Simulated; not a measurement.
Start from B (space group Cmce, No. 64; a = 2.938 Å, b = 5.324 Å, c = 3.264 Å). Axes: x, y, z lie along a, b, c of the conventional cell.

(Cell as relaxed with PBE. This is a hypothetical metallic structure, not boron's stable phase, which is built of icosahedra.)

Levels (PAW): PBE (420 eV, no spin-orbit coupling); PBEsol (420 eV, no SOC).

Each level relaxes its own structure.

```tsv
base	PBE	PBEsol
volume per atom	6.38 Å³	6.30 Å³
band gap	zero	zero
```

It is then changed as follows: biaxial strain +1.82 %, plane normal [001] (Cartesian); in-plane vectors clamped, the third vector and the atoms free.

```tsv
quantity	PBE	PBEsol
band gap	zero	?
shortest interatomic distance	1.787 Å	?
pressure	-8.3 GPa	?
```

**Question.** Given the PBE results, estimate those of PBEsol.

**Answer.** 
- band gap, PBEsol: zero
- shortest interatomic distance, PBEsol: 1.782 Å
- pressure, PBEsol: -8.5 GPa

PBE's shortest interatomic distance lies 0.005 Å above PBEsol's (0.3 %); PBE's pressure lies 0.2 GPa above PBEsol's; the two agree on the band gap. Neither level is exact; PBEsol is the comparison here, not a measurement.

For a metal this mesh is rough: anisotropic stresses are uncertain by several tenths of a GPa, and small strain energies follow. Relaxations can't break the symmetry they start with, and stability was not tested.
